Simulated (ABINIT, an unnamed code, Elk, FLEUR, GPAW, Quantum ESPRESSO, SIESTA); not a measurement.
One structure in several programs: TiCo (Pm-3m, 2 atoms in the cell)

Self-consistent single point, at a second geometry (lattice scaled by 0.98). First geometry:

```yaml
crystal:
  lattice:
    - [2.92310, 0.00000, 0.00000]
    - [0.00000, 2.92310, 0.00000]
    - [0.00000, 0.00000, 2.92310]
  atoms:
    - { symbol: Ti, position: [0.00000, 0.00000, 0.00000], spin: 1.0 }
    - { symbol: Co, position: [0.50000, 0.50000, 0.50000], spin: 3.0 }
```
(The spins are starting values, not results.)

Shared settings, as the unnamed code writes them: kpoints.mp_grid.grid = 15 15 15; scf.occupations.method = gaussian; scf.occupations.width = 0.272 eV. Potentials and cutoffs stand in the table.

```csv
code,model,ΔF from the first geometry (meV/atom),pressure (GPa),size of the net moment (μB/atom),cutoff
Quantum ESPRESSO,"PBE, PSlibrary PAW (PBE) pseudopotentials",87.4,26.21,0.22,60 Ry
Elk,"PBE, all-electron FP-LAPW, Elk's shipped species files, APW+lo basis with extra local orbitals",–,–,0.20,rgkmax 8
FLEUR,"PBE, all-electron FLAPW (FLEUR), scalar-relativistic valence",–,–,0.14,Kmax 3.5 1/bohr
unnamed code,"PBE, PAW files",83.5,25.45,0.22,default
ABINIT,"PBE, norm-conserving pseudopotentials (PseudoDojo nc-sr-05 PBE standard)",83.9,25.61,0.22,48 Ha
SIESTA,"GGA PBE, numerical atomic orbitals TZP, PseudoDojo PBE standard norm-conserving potentials (rewritten from UPF to PSML)",54.2,18.56,0.22,grid 300 Ry
GPAW,"PBE, GPAW PAW datasets PBE (gpaw-data 1.0.1)",89.2,25.87,0.00,850 eV
```

For GPAW (by 0.7 GPa) the energy change implies a higher mean pressure, against the two pressures, than for the other programs. Finite-basis (Pulay) stress can do this, but so can a change of magnetic state between the two geometries, and GPAW alone ends without a moment here, so the cause stays open.

A dash marks a value that a program does not give, or that is left out as unsure.

The net moments differ, which can mean other magnetic states; other values may part for that reason too.

On the unnamed code's run: the moments shrank to a small part of their start, a low-spin state that need not be the lowest.

The spread over the programs that give each value: ΔF from the first geometry within 35.0 meV/atom; pressure within 7.65 GPa; size of the net moment within 0.22 μB/atom.

SIESTA uses small atom-centred bases, whose incompleteness enters pressures, forces and empty levels differently from a plane-wave cutoff. Elk and FLEUR treat all electrons, but the usual bases taken here (sphere radii, linearisation, local orbitals, empty states) were not tested for convergence, so the values are no reference for the others. The unnamed code's pressure is given at a fixed set of plane waves, as the other plane-wave codes print theirs; with its correction for the finite basis it is 25.60 GPa. In the pressure, SIESTA (by 7.18) lies more than 1 GPa from the median of the plane-wave programs.

The starting cell comes from a database of computed structures (which also holds hypothetical and non-ambient phases and stackings), without a prior relaxation at this level. Its lattice was rescaled by a random factor within 2.5 % of one. For this run, on top of that: lattice scaled by 0.98.

Keys are those of the unnamed code.
